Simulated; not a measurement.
```yaml
crystal:
  lattice:
    - [0.00000, 3.06112, 3.06112]
    - [3.06112, 0.00000, 3.06112]
    - [3.06112, 3.06112, 0.00000]
  atoms:
    - { symbol: Sb, position: [0.75000, 0.75000, 0.75000] }
    - { symbol: Ga, position: [0.00000, 0.00000, 0.00000] }
```

No spin polarisation.

Computed with an electronic-structure code, r2SCAN, PAW, cutoff 500 eV, no spin-orbit coupling, earlier PAW set. Γ-centred 13×13×13 mesh, Fermi–Dirac width 0.05 eV.

Predict the electron mass, band gap and gap character.


* **Electron mass (principal values)**: 0.025 mₑ (at Γ)
* **Band gap**: 0.46 eV
* **Gap character**: direct at Γ

With Sb present, leaving out spin-orbit coupling can change the band edges. Load acts through the strain it causes; cell and atoms are relaxed under it. Masses are band curvatures over ±0.01 Å⁻¹ around the edge. One number stands for values within 4 % of each other. Stability against distortions was not tested. The cell was made from GaSb in the zinc blende structure (space group F-43m, No. 216) by this change: pressure 0.3 GPa.
